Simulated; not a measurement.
**A computed series for BaSnO3: pressure series**

The reference is BaSnO3 in the cubic perovskite structure (space group Pm-3m, No. 221).

```
CELL_PARAMETERS angstrom
      4.17608     0.00000     0.00000
      0.00000     4.17608     0.00000
      0.00000     0.00000     4.17608
ATOMIC_POSITIONS crystal
  Ba 0.00000 0.00000 0.00000
  Sn 0.50000 0.50000 0.50000
  O  0.00000 0.50000 0.50000
  O  0.50000 0.50000 0.00000
  O  0.50000 0.00000 0.50000
```

Cell and atoms are relaxed at each pressure.

Method: PBE (plane waves to 420 eV, PAW, without spin-orbit coupling).

Notes on the quantities. enthalpy: H = E + PV relative to the base's energy.

```
variant           band gap       enthalpy     density
----------------  --------  -------------  ----------
base               0.48 eV              –  6.93 g/cm³
pressure −2 GPa        ___  -0.18 eV/atom         ___
pressure −1 GPa    0.39 eV  -0.09 eV/atom  6.88 g/cm³
pressure 1.8 GPa   0.63 eV  +0.16 eV/atom  7.02 g/cm³
pressure 4.2 GPa   0.83 eV  +0.38 eV/atom  7.14 g/cm³
pressure 9 GPa     1.19 eV  +0.79 eV/atom  7.35 g/cm³
pressure 18 GPa    1.80 eV  +1.55 eV/atom  7.69 g/cm³
pressure 30 GPa    2.50 eV  +2.51 eV/atom  8.08 g/cm³
pressure 45 GPa    3.26 eV  +3.65 eV/atom  8.50 g/cm³
pressure 60 GPa    3.93 eV  +4.73 eV/atom  8.87 g/cm³
```

Problem. Fill in the withheld entries from the trend.

Solution. 
- pressure −2 GPa, band gap: 0.30 eV
- pressure −2 GPa, density: 6.82 g/cm³

Load acts through the strain it causes; cell and atoms are relaxed under it. Whether these cells are dynamically stable was not tested. Competing high-pressure phases were not computed. A zero or small gap of BaSnO3 under pressure −2 GPa can be the functional's error rather than a property of the material.

The program is an electronic-structure code.
